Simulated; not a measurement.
**Ta2GaC (P6₃/mmc, No. 194, 8 atoms in the cell; start mp-1025427): bulk modulus by level of theory**

No measured value is used here.

```tsv
level (code)	value (GPa)	cell (Å³/atom)
LDA	222	13.69
PBE	195	14.41
PBEsol	211	13.98
```

Density-functional levels without +SOC have no spin–orbit coupling. LDA, PBE, PBEsol: the bulk modulus is −V dP/dV from two relaxed cells at ±2 % in volume. LDA, PBE, PBEsol: the relaxation could not lower the start's symmetry, so the cell can be a saddle point above a distorted one. Each level is taken at its own relaxed cell. The program's density-functional and Hartree–Fock values are scalar-relativistic unless marked +SOC, with PAW data made under PBE.

A start named mp-… is a Materials Project structure, which need not be a measured phase.

The program is a first-principles code.
